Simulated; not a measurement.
A structure of Rh-slab on TaN(111), N-ended-slab (a run towards one local minimum of the spacing) (layers strained to one cell) off equilibrium:

```
CELL_PARAMETERS angstrom
      5.41023     0.00000     0.00000
     -2.70511     4.68539     0.00000
      0.00000     0.00000    33.87900
ATOMIC_POSITIONS crystal
  N  0.33333 0.33333 0.26565
  N  0.66667 0.00000 0.26565
  N  0.00000 0.66667 0.26565
  Ta 0.33333 0.00000 0.30314
  Ta 0.66667 0.66667 0.30314
  Ta 0.00000 0.33333 0.30314
  N  0.00000 0.00000 0.34063
  N  0.33333 0.66667 0.34063
  N  0.66667 0.33333 0.34063
  Ta 0.33333 0.33333 0.37813
  Ta 0.66667 0.00000 0.37813
  Ta 0.00000 0.66667 0.37813
  N  0.33333 0.00000 0.41562
  N  0.66667 0.66667 0.41562
  N  0.00000 0.33333 0.41562
  Ta 0.00000 0.00000 0.45311
  Ta 0.33333 0.66667 0.45311
  Ta 0.66667 0.33333 0.45311
  N  0.33333 0.33333 0.49060
  N  0.66667 0.00000 0.49060
  N  0.00000 0.66667 0.49060
  Rh 0.33333 0.16667 0.54059
  Rh 0.33333 0.66667 0.54059
  Rh 0.83333 0.16667 0.54059
  Rh 0.83333 0.66667 0.54059
  Rh 0.16667 0.83333 0.60518
  Rh 0.16667 0.33333 0.60518
  Rh 0.66667 0.83333 0.60518
  Rh 0.66667 0.33333 0.60518
  Rh 0.00000 0.00000 0.66976
  Rh 0.00000 0.50000 0.66976
  Rh 0.50000 0.00000 0.66976
  Rh 0.50000 0.50000 0.66976
  Rh 0.33333 0.16667 0.73435
  Rh 0.33333 0.66667 0.73435
  Rh 0.83333 0.16667 0.73435
  Rh 0.83333 0.66667 0.73435
```

Computed with PBE+D3(BJ) (plane waves to 420 eV, PAW). No spin–orbit coupling; the runs are not spin-polarised. Its k-point mesh 7×7×1, Fermi–Dirac width 0.05 eV. A dipole correction is on.

**Question.** What forces act on the atoms (eV/Å, in the order given)?

**Answer.** 
| atom | Fx | Fy | Fz |
|---|---|---|---|
| N1 | 0.009 | -0.011 | 4.842 |
| N2 | 0.005 | 0.013 | 4.842 |
| N3 | -0.014 | -0.002 | 4.842 |
| Ta4 | 0.023 | -0.061 | -5.317 |
| Ta5 | -0.064 | 0.011 | -5.317 |
| Ta6 | 0.041 | 0.050 | -5.317 |
| N7 | 0.000 | 0.000 | 0.180 |
| N8 | 0.000 | 0.000 | 0.218 |
| N9 | 0.000 | 0.000 | 0.186 |
| Ta10 | -0.005 | -0.017 | 0.368 |
| Ta11 | 0.017 | 0.004 | 0.368 |
| Ta12 | -0.012 | 0.013 | 0.368 |
| N13 | 0.041 | -0.053 | 0.162 |
| N14 | -0.067 | -0.009 | 0.162 |
| N15 | 0.026 | 0.062 | 0.162 |
| Ta16 | 0.000 | 0.000 | 2.092 |
| Ta17 | 0.000 | 0.000 | 2.429 |
| Ta18 | 0.000 | 0.000 | 2.067 |
| N19 | -0.173 | 0.465 | -3.520 |
| N20 | -0.317 | -0.383 | -3.520 |
| N21 | 0.490 | -0.083 | -3.520 |
| Rh22 | -0.180 | 0.221 | 0.944 |
| Rh23 | 0.000 | 0.000 | 0.120 |
| Rh24 | -0.102 | -0.267 | 0.944 |
| Rh25 | 0.282 | 0.045 | 0.944 |
| Rh26 | -0.012 | -0.052 | 0.347 |
| Rh27 | 0.051 | 0.016 | 0.347 |
| Rh28 | -0.039 | 0.036 | 0.347 |
| Rh29 | 0.000 | 0.000 | 0.335 |
| Rh30 | 0.000 | 0.000 | -0.030 |
| Rh31 | 0.009 | -0.052 | 0.072 |
| Rh32 | -0.050 | 0.018 | 0.072 |
| Rh33 | 0.040 | 0.034 | 0.072 |
| Rh34 | 0.019 | -0.004 | -0.324 |
| Rh35 | 0.000 | 0.000 | -0.320 |
| Rh36 | -0.006 | 0.019 | -0.324 |
| Rh37 | -0.013 | -0.014 | -0.324 |
